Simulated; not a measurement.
A structure of ZnS 3C slid on a shuffle plane off equilibrium:

```yaml
crystal:
  lattice:
    - [3.84920, 0.00000, 0.00000]
    - [-1.92460, 3.33351, 0.00000]
    - [0.00000, 1.77787, 18.85718]
  atoms:
    - { symbol: Zn, position: [0.00000, 0.00000, 0.00000] }
    - { symbol: S, position: [0.96667, 0.93333, 0.12500] }
    - { symbol: Zn, position: [0.28889, 0.57778, 0.16667] }
    - { symbol: S, position: [0.25556, 0.51111, 0.29167] }
    - { symbol: Zn, position: [0.57778, 0.15556, 0.33333] }
    - { symbol: S, position: [0.54444, 0.08889, 0.45833] }
    - { symbol: Zn, position: [0.86667, 0.73333, 0.50000] }
    - { symbol: S, position: [0.83333, 0.66667, 0.62500] }
    - { symbol: Zn, position: [0.15556, 0.31111, 0.66667] }
    - { symbol: S, position: [0.12222, 0.24444, 0.79167] }
    - { symbol: Zn, position: [0.44444, 0.88889, 0.83333] }
    - { symbol: S, position: [0.67778, 0.35556, 0.95833] }
```

All values below come from PBE (plane waves to 420 eV, PAW). No spin–orbit coupling. Its k-point mesh 9×9×2, Fermi–Dirac width 0.01 eV.

Task: What forces act on the atoms (eV/Å, in the order given)?

Result: 
| atom | Fx | Fy | Fz |
|---|---|---|---|
| Zn1 | 0.000 | 0.131 | 0.118 |
| S2 | 0.000 | -0.035 | 0.155 |
| Zn3 | 0.000 | 0.007 | -0.135 |
| S4 | 0.000 | -0.003 | 0.128 |
| Zn5 | 0.000 | 0.001 | -0.128 |
| S6 | 0.000 | 0.000 | 0.127 |
| Zn7 | 0.000 | 0.001 | -0.128 |
| S8 | 0.000 | 0.005 | 0.117 |
| Zn9 | 0.000 | -0.006 | -0.120 |
| S10 | 0.000 | 0.007 | 0.241 |
| Zn11 | 0.000 | 0.273 | 0.121 |
| S12 | 0.000 | -0.381 | -0.496 |
